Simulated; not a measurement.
## What biaxial strain +1.85 %, plane normal [001], relaxed out of plane does to HgSe

Consider HgSe in the zinc blende structure (space group F-43m, No. 216; a = 6.1835 Å). Axes: x, y, z lie along the cube axes.

Modification: tensile biaxial strain of 1.85 % in the plane normal to [001], as in epitaxy on a mismatched substrate; the out-of-plane cell vector and the atoms relax.

Level of theory: r2SCAN (PAW, no spin-orbit coupling). k-mesh 9×9×9 (Γ-centred); smearing 0.05 eV (Fermi–Dirac).

Shortest interatomic distance: 2.686 Å (base 2.678 Å)
Energy relative to the base (free energy F): +2.1 meV/atom
Pressure (mean of the normal stresses, compression positive): -0.4 GPa (base 0.0 GPa)
Band gap: zero (base zero)
Valley order (the lowest conduction-band minima on the path, energy above the VBM, named in the base's zone): Γ 0.04 eV; L along [1-1-1] 1.34 eV
Out-of-plane strain: -2.88 % (rough)

Final structure (turned so that z lies along the plane normal):

```yaml
crystal:
  lattice:
    - [4.45327, 0.00000, 0.00000]
    - [0.00000, 4.45327, 0.00000]
    - [2.22664, -2.22664, 3.00277]
  atoms:
    - { symbol: Se, position: [0.75000, 0.75000, 0.50000] }
    - { symbol: Hg, position: [0.00000, 0.00000, 0.00000] }
```

Without a gap, meshes like the base's 9×9×9 leave anisotropic stresses uncertain by several tenths of a GPa, and small strain energies with them. Spin-orbit coupling, missing from the scalar runs, can matter with Hg. Stability against distortions was not tested. All final runs are without spin polarisation. Gaps under 0.05 eV, about the width of the smearing, are given as zero. A zero or small gap of HgSe can be the functional's error rather than a property of the material.
